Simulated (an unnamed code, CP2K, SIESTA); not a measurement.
# One structure in several programs: TiO2 (P1, 6 atoms in the cell)

Self-consistent single point, at a second geometry (lattice scaled by 0.98). First geometry:

```xyz
6
Lattice="-1.8913 1.8913 4.8075 1.8913 -1.8913 4.8075 1.8913 1.8913 -4.8075" Properties=species:S:1:pos:R:3 pbc="T T T"
Ti    -0.1173     0.0014     0.0302
Ti     0.0033     1.8522     2.4299
O      0.1073     1.9575     4.3579
O      0.0185    -0.0230     2.0202
O      0.0164     0.0755     7.5639
O     -0.0281     1.8102     0.4242
```

Shared settings, as the unnamed code writes them: kpoints.mp_grid.grid = 5 5 6; scf.occupations.method = fixed. Potentials and cutoffs stand in the table.

```
code                                                                                                                       model  ΔF from the first geometry (meV/atom)  pressure (GPa)  largest force (eV/Å)  gap on the mesh (eV)       cutoff
------  ------------------------------------------------------------------------------------------------------------------------  -------------------------------------  --------------  --------------------  --------------------  -----------
SIESTA  LDA PW92, numerical atomic orbitals DZP, PseudoDojo LDA standard norm-conserving potentials (rewritten from UPF to PSML)                                   22.6           13.44                 3.785                 2.079  grid 350 Ry
unnamed                                                                                      LDA (PW92), PAW files made with PBE                                   10.5            9.52                 3.539                 2.247      default
CP2K                                        LDA (Pade form), GPW, DZVP-MOLOPT-SR-GTH basis, GTH-PADE potentials (GTH_POTENTIALS)                                   11.0           10.38                 3.664                 2.169  grid 600 Ry
```

Size of the force on each atom (eV/Å): Sizes of forces hide their directions.

```tsv
code	Ti1	Ti2	O3	O4	O5	O6
SIESTA	2.906	0.994	3.785	0.124	0.790	1.710
unnamed code	2.731	0.973	3.539	0.150	0.870	1.624
CP2K	2.840	0.979	3.664	0.167	0.886	1.672
```

Gaps are read on the mesh.

The spread over the programs that give each value: ΔF from the first geometry within 12.1 meV/atom; pressure within 3.92 GPa; largest force within 0.246 eV/Å; gap on the mesh within 0.168 eV.

SIESTA and CP2K use small atom-centred bases, whose incompleteness enters pressures, forces and empty levels differently from a plane-wave cutoff. The unnamed code's pressure is given at a fixed set of plane waves, as the other plane-wave codes print theirs; with its correction for the finite basis it is 10.13 GPa (the shift of 0.61 GPa shows how far the cutoff is from converged).

The starting cell comes from a database of computed structures (which also holds hypothetical and non-ambient phases and stackings), without a prior relaxation at this level. Its atoms were displaced at random from the sites of space group no. 141. For this run, on top of that: lattice scaled by 0.98.

Keys are those of the unnamed code.
